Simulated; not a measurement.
How well does each level of theory give the formation enthalpy of NiAs-type CoSb?

Reference value: -0.217 ± 0.04 eV/atom (measured, 298 K, copied from a table, unchecked, no zero-point or thermal correction; as tabulated in Wang et al. (2021), doi:10.1038/s41598-021-94550-5).

```tsv
level (code)	value (eV/atom)
LDA	___
PBE	___
revPBE	___
RPBE	-0.094
PBE-D3(BJ)	-0.217
PBE-D4	-0.218
PBEsol-D3(BJ)	___
r²SCAN	-0.034
r²SCAN-D4	-0.063
r²SCAN+rVV10	-0.057
HSE06	0.059
r²SCANh	0.035
```

Problem. Some entries are withheld; supply them.

Solution. 
- LDA, value (eV/atom): -0.247
- PBE, value (eV/atom): -0.136
- revPBE, value (eV/atom): -0.106
- PBEsol-D3(BJ), value (eV/atom): -0.285

Differences against the reference: LDA -0.030 eV/atom, PBE +0.081 eV/atom, revPBE +0.111 eV/atom, RPBE +0.123 eV/atom, PBE-D3(BJ) 0.000 eV/atom, PBE-D4 -0.001 eV/atom, PBEsol-D3(BJ) -0.068 eV/atom, r²SCAN +0.183 eV/atom, r²SCAN-D4 +0.154 eV/atom, r²SCAN+rVV10 +0.160 eV/atom, HSE06 +0.276 eV/atom, r²SCANh +0.252 eV/atom.

Once the reference is moved by up to 0.100 eV/atom (a margin picked here for doubts on the reference and the settings, and for temperature and zero-point motion) and values within 0.010 eV/atom count as equal, the nearest can be PBE-D3(BJ) (0.000 eV/atom), PBE-D4 (-0.001 eV/atom), LDA (-0.030 eV/atom), PBEsol-D3(BJ) (-0.068 eV/atom), PBE (+0.081 eV/atom) or revPBE (+0.111 eV/atom). Within the reference's own bar: LDA, PBE-D3(BJ), PBE-D4.

The measured value isn't corrected to a static lattice, so vibrations enter the comparison.  Density-functional levels without +SOC have no spin–orbit coupling, which shifts binding energies of heavy elements. PBE, revPBE, RPBE: an element that serves as reference has a cell well above its measured volume. CoSb is run without spin polarisation, at LDA and PBE as well as at the hybrids, so a magnetic state of it can have been missed; the reference hcp Co is ferromagnetic. Each level is taken at its own relaxed cell. Cutoffs and k meshes differ between the levels. The program's density-functional and Hartree–Fock values are scalar-relativistic unless marked +SOC, with PAW data made under PBE.

Differences are worked out from the printed values.
